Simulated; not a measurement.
The reference is W in the bcc (W type) structure (space group Im-3m, No. 229; a = 3.1838 Å; relaxed with 0.1 eV smearing). Axes: x, y, z lie along the cube axes.

Structures relaxed with PBE (PAW, without spin-orbit coupling).

Base:

Simulated powder pattern, Co Kα, λ = 1.79026 Å (kinematic, ideal powder, no thermal factors, no anomalous dispersion; the 10 strongest lines at most, above 2 %, up to 2θ = 90°):

```
2θ (°)  I/Imax (%)    hkl
------  ----------  -----
46.86          100  (110)
68.43           17  (200)
87.05           39  (211)
```

Perturbation: compressive biaxial strain of 1.50 % in the plane normal to [001], as in epitaxy on a mismatched substrate; the out-of-plane cell vector and the atoms relax.

### Question
How do the reflections move or split?

### Answer

Simulated powder pattern, Co Kα, λ = 1.79026 Å (kinematic, ideal powder, no thermal factors, no anomalous dispersion; the 10 strongest lines at most, above 2 %, up to 2θ = 90°):

```json
[
 {"2θ (°)": "46.94", "d (Å)": "2.248", "I/Imax (%)": "100", "hkl": "(101)"},
 {"2θ (°)": "47.61", "d (Å)": "2.218", "I/Imax (%)": "48", "hkl": "(110)"},
 {"2θ (°)": "67.48", "d (Å)": "1.612", "I/Imax (%)": "9.0", "hkl": "(002)"},
 {"2θ (°)": "69.62", "d (Å)": "1.568", "I/Imax (%)": "17", "hkl": "(200)"},
 {"2θ (°)": "86.73", "d (Å)": "1.304", "I/Imax (%)": "20", "hkl": "(112)"},
 {"2θ (°)": "88.22", "d (Å)": "1.286", "I/Imax (%)": "38", "hkl": "(211)"}
]
```

The indices refer to the base's conventional cell; one index is shown for lines that coincide. The space group is now I4/mmm (No. 139).

Whether these cells are dynamically stable was not tested. The final runs are not spin-polarised.
